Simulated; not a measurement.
The parent structure is AlP in the zinc blende structure (space group F-43m, No. 216; a = 5.508 Å). Axes: x, y, z lie along the cube axes.

(Cell as relaxed with PBE.)

Levels (PAW): PBE (420 eV, no SOC); r2SCAN (500 eV, without spin-orbit coupling).

Each level relaxes its own structure.

```tsv
base	PBE	r2SCAN
volume per atom	20.88 Å³	20.56 Å³
lattice parameter a	5.508 Å	5.479 Å
band gap	1.63 eV	1.93 eV
```

Now apply this change: compressive biaxial strain of 0.96 % in the plane normal to [111], as in epitaxy on a mismatched substrate; the out-of-plane cell vector and the atoms relax.

```csv
quantity,PBE,r2SCAN
shift of the gap caused by the change,-0.07 eV,…
band gap,1.56 eV,…
"valence-band top at Γ (three highest levels, from the VBM)","0.00, 0.00, -0.12 eV",…
```

**Question.** What does r2SCAN give?

**Answer.** 
- shift of the gap caused by the change, r2SCAN: -0.08 eV
- band gap, r2SCAN: 1.85 eV
- valence-band top at Γ (three highest levels, from the VBM), r2SCAN: 0.00, 0.00, -0.13 eV

PBE's band gap lies 0.29 eV below r2SCAN's. Neither level is exact; r2SCAN is the comparison here, not a measurement.

Stability against distortions was not tested.
